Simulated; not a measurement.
Base system: BeS in the zinc blende structure (space group F-43m, No. 216; a = 4.8761 Å). Axes: x, y, z lie along the cube axes.

All numbers come from plane-wave PAW DFT at the PBE level (unnamed code 420 eV), no SOC.

Strains are applied to the cell and any free atomic positions relax.

One change was made to it. Results:

The pressure (mean of the normal stresses, compression positive) goes from zero to -0.91 GPa; the valence-band top at Γ (three highest levels, from the VBM) goes from 0.00, 0.00, 0.00 eV to 0.00, 0.00, -0.05 eV; the electron mass goes from 0.84 mₑ along k, 0.29 mₑ across (at X) to 0.83 mₑ along k, 0.29 mₑ across (at X); the valley order (the lowest conduction-band minima on the path, energy above the VBM, named in the base's zone) becomes X along [010] 3.12 eV; X along [001] 3.20 eV (base: X along ⟨100⟩ 3.15 eV).

Task: Name the change that was made.
(A) uniaxial strain ε_zz = +1.00 %
(B) uniaxial strain ε_zz = +3.00 %
(C) uniaxial strain ε_zz = −0.50 %

Result: A, uniaxial strain ε_zz = +1.00 %. For comparison, the valley order in the other runs: uniaxial strain ε_zz = +3.00 % gives X along [010] 3.08 eV; X along [001] 3.30 eV; uniaxial strain ε_zz = −0.50 % gives X along [001] 3.09 eV; X along [100] 3.13 eV.

The levels and masses belong to the bands next to the band gap. Masses are band curvatures over ±0.01 Å⁻¹ around the edge. Along k means along the line from Γ to the band edge. No phonon test of stability was made.
